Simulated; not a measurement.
The parent structure is TiN in the rock salt structure (space group Fm-3m, No. 225; a = 4.247 Å; relaxed with 0.1 eV smearing). Axes: x, y, z lie along the cube axes.

Level of theory: PBE/PAW, no spin-orbit coupling, earlier PAW set.

Before the change:

* **Shortest interatomic distance**: 4.013 bohr

Perturbation: the cell is compressed by 4.01 % along z with no lateral relaxation; the atoms relax in the strained cell.

Task: What does the calculation give for the energy relative to the base after the change?

Result: The energy goes up by 33 meV/atom.

Task: Estimate the effect on the stress.

Result: The stress (xx, yy, zz, yz, xz, xy; compression positive) amounts to (5.5, 5.5, 29.5, 0.0, 0.0, 0.0) GPa.

Task: Predict the new shortest interatomic distance.

Result: The shortest interatomic distance shrinks by 0.161 bohr (4.013 bohr → 3.852 bohr).

No phonon test of stability was made. The final runs are not spin-polarised. An odd electron count without spin: TiN.
